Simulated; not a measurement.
Data:

```yaml
crystal:
  lattice:
    - [3.62022, 0.00000, 0.00000]
    - [0.00000, 3.62022, 0.00000]
    - [0.00000, 0.00000, 5.24294]
  atoms:
    - { symbol: Hf, position: [0.00000, 0.00000, 0.00000] }
    - { symbol: Hf, position: [0.50000, 0.50000, 0.50000] }
    - { symbol: O, position: [0.00000, 0.50000, 0.19171] }
    - { symbol: O, position: [0.00000, 0.50000, 0.69171] }
    - { symbol: O, position: [0.50000, 0.00000, 0.30829] }
    - { symbol: O, position: [0.50000, 0.00000, 0.80829] }
```

No spin polarisation.

Computed with PBEsol, spin-orbit coupling left out. Γ-centred 9×9×7 mesh, Fermi–Dirac width 0.05 eV.

Task: What is the computed gap character?

Result: Indirect, k = (0.222, 0.222, 0) in the run's primitive reciprocal basis → Γ.

Task: Estimate the width of the top valence band.

Result: 0.98 eV.

With Hf present, leaving out spin-orbit coupling can change the band edges. The cells carry an imposed strain or load. Whether these cells are dynamically stable was not tested. The cell was made from HfO₂ (space group P4_2/nmc, No. 137) by this change: isotropic strain +1.49 %. This is not the structure that HfO2 has at room temperature and ambient pressure.
